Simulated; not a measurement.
A periodic model of amorphous Ge-Sb-Te (Ge₈Sb₁₆Te₃₂): The frame is taken from the quench, at a set temperature of 300 K (mean kinetic temperature of the stretch 303 K), run with the CHGNet potential and a short-range wall. The volume is set by the preparation, not predicted. It is a model cell: composition and starting density were chosen by hand, and all elements were melted together. Levels lie close to the Fermi energy in this frame, and no moments were tried. The stretch lasted under a few ps.

```yaml
crystal:
  lattice:
    - [12.34307, 0.00000, 0.00000]
    - [0.00000, 12.34307, 0.00000]
    - [0.00000, 0.00000, 12.34307]
  atoms:
    - { symbol: Ge, position: [0.05348, 0.95084, 0.82241] }
    - { symbol: Ge, position: [0.26369, 0.59279, 0.89172] }
    - { symbol: Ge, position: [0.37807, 0.38727, 0.30807] }
    - { symbol: Ge, position: [0.15968, 0.17590, 0.55678] }
    - { symbol: Ge, position: [0.69821, 0.75991, 0.76864] }
    - { symbol: Ge, position: [0.35381, 0.39480, 0.70584] }
    - { symbol: Ge, position: [0.90492, 0.73935, 0.10912] }
    - { symbol: Ge, position: [0.19885, 0.90403, 0.42867] }
    - { symbol: Sb, position: [0.06073, 0.62114, 0.62661] }
    - { symbol: Sb, position: [0.74208, 0.11886, 0.72767] }
    - { symbol: Sb, position: [0.63757, 0.42485, 0.47356] }
    - { symbol: Sb, position: [0.46931, 0.00219, 0.08079] }
    - { symbol: Sb, position: [0.84637, 0.35860, 0.17509] }
    - { symbol: Sb, position: [0.85944, 0.05191, 0.39671] }
    - { symbol: Sb, position: [0.82632, 0.66214, 0.45071] }
    - { symbol: Sb, position: [0.18312, 0.77761, 0.20539] }
    - { symbol: Sb, position: [0.54670, 0.76687, 0.45643] }
    - { symbol: Sb, position: [0.69323, 0.81745, 0.01629] }
    - { symbol: Sb, position: [0.47809, 0.25380, 0.57219] }
    - { symbol: Sb, position: [0.65944, 0.44948, 0.81801] }
    - { symbol: Sb, position: [0.05676, 0.51639, 0.99352] }
    - { symbol: Sb, position: [0.30844, 0.90800, 0.76961] }
    - { symbol: Sb, position: [0.06852, 0.31083, 0.23688] }
    - { symbol: Sb, position: [0.44828, 0.33231, 0.96405] }
    - { symbol: Te, position: [0.92867, 0.13911, 0.61496] }
    - { symbol: Te, position: [0.18165, 0.12121, 0.77207] }
    - { symbol: Te, position: [0.07713, 0.74057, 0.92383] }
    - { symbol: Te, position: [0.67080, 0.66427, 0.28432] }
    - { symbol: Te, position: [0.37713, 0.99615, 0.54769] }
    - { symbol: Te, position: [0.52431, 0.54965, 0.63999] }
    - { symbol: Te, position: [0.95745, 0.91673, 0.22598] }
    - { symbol: Te, position: [0.07245, 0.65337, 0.37798] }
    - { symbol: Te, position: [0.74645, 0.86881, 0.57396] }
    - { symbol: Te, position: [0.39862, 0.59595, 0.43491] }
    - { symbol: Te, position: [0.45670, 0.92230, 0.28692] }
    - { symbol: Te, position: [0.80194, 0.58959, 0.98785] }
    - { symbol: Te, position: [0.23883, 0.94221, 0.04113] }
    - { symbol: Te, position: [0.72907, 0.24686, 0.90964] }
    - { symbol: Te, position: [0.84662, 0.57330, 0.70944] }
    - { symbol: Te, position: [0.50758, 0.55182, 0.97705] }
    - { symbol: Te, position: [0.34706, 0.23081, 0.16342] }
    - { symbol: Te, position: [0.12557, 0.10936, 0.34733] }
    - { symbol: Te, position: [0.97858, 0.24151, 0.02171] }
    - { symbol: Te, position: [0.39634, 0.73784, 0.10334] }
    - { symbol: Te, position: [0.05301, 0.85911, 0.59428] }
    - { symbol: Te, position: [0.60338, 0.39686, 0.22311] }
    - { symbol: Te, position: [0.29821, 0.68259, 0.68957] }
    - { symbol: Te, position: [0.65597, 0.16113, 0.45920] }
    - { symbol: Te, position: [0.52851, 0.88720, 0.83895] }
    - { symbol: Te, position: [0.21015, 0.47432, 0.15004] }
    - { symbol: Te, position: [0.45043, 0.18730, 0.79572] }
    - { symbol: Te, position: [0.69088, 0.04129, 0.12366] }
    - { symbol: Te, position: [0.15459, 0.41689, 0.77778] }
    - { symbol: Te, position: [0.83200, 0.94614, 0.88809] }
    - { symbol: Te, position: [0.24668, 0.37689, 0.48852] }
    - { symbol: Te, position: [0.89557, 0.43057, 0.39999] }
```

The numbers are results of PBE-D3(BJ), scalar-relativistic without spin-orbit coupling, PAW (unnamed code default set, large-core Te) (plane waves to 420 eV), not measurements. Sampling: one k-point at (1/4, 1/4, 1/4); Fermi-Dirac width 0.05 eV; no spin polarisation. One k-point is coarse where levels lie close to the Fermi energy, as here: forces can move by some tenths of an eV/Å on a denser mesh.

Question: What static pressure (without the ions' kinetic part) does the frame have on this sampling and cutoff?

Answer: 1.1 kbar

Question: Give the DFT forces beside those of the CHGNet potential, and the mean absolute difference of the components.

Answer: 
```json
[
 {"atom": "Ge1", "Fx": "-0.05", "Fy": "-0.11", "Fz": "-0.41", "Fx CHGNet": "-0.06", "Fy CHGNet": "-0.22", "Fz CHGNet": "-0.27"},
 {"atom": "Ge2", "Fx": "0.61", "Fy": "0.33", "Fz": "-0.02", "Fx CHGNet": "-0.08", "Fy CHGNet": "0.07", "Fz CHGNet": "-0.09"},
 {"atom": "Ge3", "Fx": "0.65", "Fy": "0.69", "Fz": "-0.06", "Fx CHGNet": "0.34", "Fy CHGNet": "0.23", "Fz CHGNet": "-0.07"},
 {"atom": "Ge4", "Fx": "0.30", "Fy": "0.07", "Fz": "-0.11", "Fx CHGNet": "0.03", "Fy CHGNet": "-0.02", "Fz CHGNet": "-0.07"},
 {"atom": "Ge5", "Fx": "0.48", "Fy": "-0.29", "Fz": "-0.52", "Fx CHGNet": "0.24", "Fy CHGNet": "0.07", "Fz CHGNet": "-0.24"},
 {"atom": "Ge6", "Fx": "0.59", "Fy": "0.06", "Fz": "0.00", "Fx CHGNet": "0.14", "Fy CHGNet": "-0.03", "Fz CHGNet": "-0.16"},
 {"atom": "Ge7", "Fx": "0.28", "Fy": "0.27", "Fz": "0.20", "Fx CHGNet": "0.08", "Fy CHGNet": "-0.06", "Fz CHGNet": "0.01"},
 {"atom": "Ge8", "Fx": "0.35", "Fy": "0.04", "Fz": "-0.23", "Fx CHGNet": "0.15", "Fy CHGNet": "0.04", "Fz CHGNet": "0.31"},
 {"atom": "Sb9", "Fx": "0.68", "Fy": "0.41", "Fz": "-0.10", "Fx CHGNet": "0.21", "Fy CHGNet": "0.19", "Fz CHGNet": "-0.04"},
 {"atom": "Sb10", "Fx": "-1.17", "Fy": "-0.99", "Fz": "-0.14", "Fx CHGNet": "-0.70", "Fy CHGNet": "-0.45", "Fz CHGNet": "-0.14"},
 {"atom": "Sb11", "Fx": "0.18", "Fy": "-0.75", "Fz": "-0.88", "Fx CHGNet": "0.07", "Fy CHGNet": "-0.28", "Fz CHGNet": "-0.39"},
 {"atom": "Sb12", "Fx": "-0.26", "Fy": "1.00", "Fz": "-0.85", "Fx CHGNet": "-0.14", "Fy CHGNet": "0.32", "Fz CHGNet": "-0.49"},
 {"atom": "Sb13", "Fx": "-0.86", "Fy": "0.53", "Fz": "-0.09", "Fx CHGNet": "-0.44", "Fy CHGNet": "0.03", "Fz CHGNet": "0.13"},
 {"atom": "Sb14", "Fx": "0.10", "Fy": "0.02", "Fz": "0.51", "Fx CHGNet": "0.03", "Fy CHGNet": "0.00", "Fz CHGNet": "0.07"},
 {"atom": "Sb15", "Fx": "0.63", "Fy": "-0.09", "Fz": "0.36", "Fx CHGNet": "0.18", "Fy CHGNet": "0.06", "Fz CHGNet": "-0.03"},
 {"atom": "Sb16", "Fx": "-0.22", "Fy": "0.38", "Fz": "0.03", "Fx CHGNet": "0.22", "Fy CHGNet": "0.07", "Fz CHGNet": "-0.07"},
 {"atom": "Sb17", "Fx": "0.19", "Fy": "0.52", "Fz": "-0.14", "Fx CHGNet": "0.02", "Fy CHGNet": "0.30", "Fz CHGNet": "-0.06"},
 {"atom": "Sb18", "Fx": "-0.03", "Fy": "-0.23", "Fz": "1.25", "Fx CHGNet": "-0.09", "Fy CHGNet": "-0.08", "Fz CHGNet": "0.35"},
 {"atom": "Sb19", "Fx": "-0.08", "Fy": "-0.15", "Fz": "-0.67", "Fx CHGNet": "-0.02", "Fy CHGNet": "0.04", "Fz CHGNet": "-0.39"},
 {"atom": "Sb20", "Fx": "0.33", "Fy": "0.36", "Fz": "0.04", "Fx CHGNet": "0.13", "Fy CHGNet": "0.12", "Fz CHGNet": "-0.12"},
 {"atom": "Sb21", "Fx": "-1.41", "Fy": "-0.55", "Fz": "-0.50", "Fx CHGNet": "-0.35", "Fy CHGNet": "-0.15", "Fz CHGNet": "-0.41"},
 {"atom": "Sb22", "Fx": "-0.02", "Fy": "0.06", "Fz": "-0.37", "Fx CHGNet": "-0.13", "Fy CHGNet": "0.03", "Fz CHGNet": "-0.28"},
 {"atom": "Sb23", "Fx": "0.55", "Fy": "-0.08", "Fz": "-0.28", "Fx CHGNet": "-0.22", "Fy CHGNet": "-0.10", "Fz CHGNet": "0.07"},
 {"atom": "Sb24", "Fx": "0.04", "Fy": "-0.14", "Fz": "1.04", "Fx CHGNet": "-0.20", "Fy CHGNet": "0.03", "Fz CHGNet": "0.78"},
 {"atom": "Te25", "Fx": "0.95", "Fy": "0.29", "Fz": "-0.46", "Fx CHGNet": "0.61", "Fy CHGNet": "0.34", "Fz CHGNet": "-0.45"},
 {"atom": "Te26", "Fx": "0.13", "Fy": "0.38", "Fz": "0.79", "Fx CHGNet": "0.10", "Fy CHGNet": "0.02", "Fz CHGNet": "0.27"},
 {"atom": "Te27", "Fx": "0.11", "Fy": "-0.14", "Fz": "0.17", "Fx CHGNet": "-0.04", "Fy CHGNet": "-0.04", "Fz CHGNet": "0.02"},
 {"atom": "Te28", "Fx": "0.00", "Fy": "0.26", "Fz": "-0.24", "Fx CHGNet": "0.09", "Fy CHGNet": "0.07", "Fz CHGNet": "0.05"},
 {"atom": "Te29", "Fx": "-0.34", "Fy": "-0.18", "Fz": "-0.02", "Fx CHGNet": "-0.31", "Fy CHGNet": "-0.15", "Fz CHGNet": "-0.02"},
 {"atom": "Te30", "Fx": "0.02", "Fy": "0.61", "Fz": "0.24", "Fx CHGNet": "0.31", "Fy CHGNet": "-0.08", "Fz CHGNet": "0.17"},
 {"atom": "Te31", "Fx": "0.32", "Fy": "-0.07", "Fz": "-0.23", "Fx CHGNet": "-0.09", "Fy CHGNet": "0.04", "Fz CHGNet": "0.03"},
 {"atom": "Te32", "Fx": "-0.46", "Fy": "-0.53", "Fz": "0.57", "Fx CHGNet": "-0.05", "Fy CHGNet": "0.09", "Fz CHGNet": "0.07"},
 {"atom": "Te33", "Fx": "0.04", "Fy": "0.06", "Fz": "-0.33", "Fx CHGNet": "-0.14", "Fy CHGNet": "-0.12", "Fz CHGNet": "-0.13"},
 {"atom": "Te34", "Fx": "-0.60", "Fy": "-0.14", "Fz": "-0.52", "Fx CHGNet": "-0.15", "Fy CHGNet": "-0.01", "Fz CHGNet": "-0.52"},
 {"atom": "Te35", "Fx": "-0.40", "Fy": "0.07", "Fz": "1.17", "Fx CHGNet": "0.03", "Fy CHGNet": "-0.19", "Fz CHGNet": "0.65"},
 {"atom": "Te36", "Fx": "-0.45", "Fy": "-1.18", "Fz": "-0.03", "Fx CHGNet": "-0.03", "Fy CHGNet": "-0.22", "Fz CHGNet": "0.05"},
 {"atom": "Te37", "Fx": "-0.44", "Fy": "0.24", "Fz": "-0.37", "Fx CHGNet": "-0.11", "Fy CHGNet": "0.04", "Fz CHGNet": "0.09"},
 {"atom": "Te38", "Fx": "0.26", "Fy": "0.31", "Fz": "0.80", "Fx CHGNet": "0.04", "Fy CHGNet": "0.28", "Fz CHGNet": "0.47"},
 {"atom": "Te39", "Fx": "-0.04", "Fy": "-0.14", "Fz": "-0.30", "Fx CHGNet": "0.01", "Fy CHGNet": "0.09", "Fz CHGNet": "-0.06"},
 {"atom": "Te40", "Fx": "-0.15", "Fy": "0.74", "Fz": "0.01", "Fx CHGNet": "-0.16", "Fy CHGNet": "0.22", "Fz CHGNet": "-0.16"},
 {"atom": "Te41", "Fx": "-0.13", "Fy": "-1.28", "Fz": "-0.73", "Fx CHGNet": "0.17", "Fy CHGNet": "-0.20", "Fz CHGNet": "-0.31"},
 {"atom": "Te42", "Fx": "-0.26", "Fy": "-0.91", "Fz": "0.03", "Fx CHGNet": "0.04", "Fy CHGNet": "-0.38", "Fz CHGNet": "0.02"},
 {"atom": "Te43", "Fx": "0.24", "Fy": "-0.04", "Fz": "0.09", "Fx CHGNet": "0.11", "Fy CHGNet": "0.06", "Fz CHGNet": "0.20"},
 {"atom": "Te44", "Fx": "0.29", "Fy": "-0.28", "Fz": "-0.01", "Fx CHGNet": "-0.34", "Fy CHGNet": "0.05", "Fz CHGNet": "0.17"},
 {"atom": "Te45", "Fx": "-0.41", "Fy": "0.13", "Fz": "0.38", "Fx CHGNet": "0.10", "Fy CHGNet": "-0.03", "Fz CHGNet": "0.09"},
 {"atom": "Te46", "Fx": "-0.22", "Fy": "-0.21", "Fz": "0.58", "Fx CHGNet": "0.19", "Fy CHGNet": "-0.09", "Fz CHGNet": "0.34"},
 {"atom": "Te47", "Fx": "-0.11", "Fy": "0.08", "Fz": "-0.08", "Fx CHGNet": "-0.29", "Fy CHGNet": "0.22", "Fz CHGNet": "0.16"},
 {"atom": "Te48", "Fx": "0.05", "Fy": "0.07", "Fz": "-0.37", "Fx CHGNet": "0.21", "Fy CHGNet": "0.08", "Fz CHGNet": "-0.15"},
 {"atom": "Te49", "Fx": "-0.43", "Fy": "0.61", "Fz": "0.12", "Fx CHGNet": "0.16", "Fy CHGNet": "-0.14", "Fz CHGNet": "-0.02"},
 {"atom": "Te50", "Fx": "0.73", "Fy": "0.54", "Fz": "0.50", "Fx CHGNet": "0.44", "Fy CHGNet": "0.20", "Fz CHGNet": "0.20"},
 {"atom": "Te51", "Fx": "-0.03", "Fy": "-0.84", "Fz": "-0.44", "Fx CHGNet": "0.03", "Fy CHGNet": "-0.35", "Fz CHGNet": "-0.13"},
 {"atom": "Te52", "Fx": "0.54", "Fy": "0.13", "Fz": "0.30", "Fx CHGNet": "-0.01", "Fy CHGNet": "-0.14", "Fz CHGNet": "0.11"},
 {"atom": "Te53", "Fx": "-0.96", "Fy": "-0.11", "Fz": "0.60", "Fx CHGNet": "-0.31", "Fy CHGNet": "0.28", "Fz CHGNet": "0.34"},
 {"atom": "Te54", "Fx": "0.35", "Fy": "0.28", "Fz": "-0.90", "Fx CHGNet": "0.23", "Fy CHGNet": "0.17", "Fz CHGNet": "-0.27"},
 {"atom": "Te55", "Fx": "-0.25", "Fy": "-0.10", "Fz": "0.36", "Fx CHGNet": "-0.12", "Fy CHGNet": "-0.12", "Fz CHGNet": "0.25"},
 {"atom": "Te56", "Fx": "-0.25", "Fy": "-0.02", "Fz": "0.22", "Fx CHGNet": "-0.15", "Fy CHGNet": "-0.17", "Fz CHGNet": "0.01"}
]
```
(forces in eV/Å)
Mean absolute difference 0.271 eV/Å against an r.m.s. DFT component of 0.47 eV/Å.
